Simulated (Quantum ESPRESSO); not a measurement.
Parameter sweep on La (P1, 4 atoms in the cell)

```
La
1.0
    3.79631     0.00000     0.00000
   -1.89816     3.28770     0.00000
    0.00000     0.00000    12.04126
La
4
Direct
  0.00480   0.00446   0.00046
  0.99687   0.00278   0.50063
  0.33537   0.66723   0.24859
  0.66297   0.32554   0.75032
```

Base run A: PBE, GBRV 1.5 ultrasoft (PBE) pseudopotentials in Quantum ESPRESSO 7.5, self-consistent single point.

Its settings: ecutwfc = 40 Ry; ecutrho = 200 Ry; occupations = smearing; smearing = methfessel-paxton; degauss = 0.0036749 Ry; potentials = {La: la_pbe_v1.uspp.F.UPF}; K_POINTS = automatic 7 7 2 0 0 0; conv_thr = 1e-10 Ry.

The starting cell comes from a database of computed structures (which also holds hypothetical and non-ambient phases and stackings), without a prior relaxation at this level. Its atoms were displaced at random from the sites of space group no. 194.

ΔF is the free energy per atom less that of run A. 

Run A gave: pressure (GPa) -0.19; largest force (eV/Å) 0.058; TS (meV/atom) 0.7; k-points 50.

Runs:
- B: degauss, K_POINTS = 0.002205 Ry, automatic 5 5 2 0 0 0
- C: degauss, K_POINTS = 0.0073499 Ry, automatic 5 5 2 0 0 0
- D: degauss, K_POINTS = 0.02205 Ry, automatic 5 5 2 0 0 0
- E: degauss, K_POINTS = 0.002205 Ry, automatic 6 6 2 0 0 0
- F: degauss, K_POINTS = 0.0073499 Ry, automatic 6 6 2 0 0 0
- G: degauss, K_POINTS = 0.02205 Ry, automatic 6 6 2 0 0 0
- H: degauss, K_POINTS = 0.002205 Ry, automatic 7 7 2 0 0 0
- I: degauss, K_POINTS = 0.0073499 Ry, automatic 7 7 2 0 0 0

Q: What does run F change against A?

A: The free energy stays essentially unchanged (within 1 meV/atom), the pressure goes from -0.19 to 0.01 GPa and the largest force goes from 0.058 to 0.037 eV/Å.

Q: What does run E change against A?

A: The free energy hardly moves (within 1 meV/atom), the pressure goes from -0.19 to 0.02 GPa and the largest force goes from 0.058 to 0.041 eV/Å.

```tsv
run	ΔF (meV/atom)	pressure (GPa)	largest force (eV/Å)	TS (meV/atom)	k-points
A	0.00	-0.19	0.058	0.7	50
B	38.1	-0.02	0.035	0.8	26
C	36.2	0.06	0.025	2.6	26
D	32.2	0.06	0.031	7.5	26
E	0.24	0.02	0.041	-0.1	40
F	0.81	0.01	0.037	-1.1	40
G	2.1	-0.03	0.039	-6.1	40
H	0.30	-0.19	0.060	0.4	50
I	-0.63	-0.21	0.054	1.2	50
```
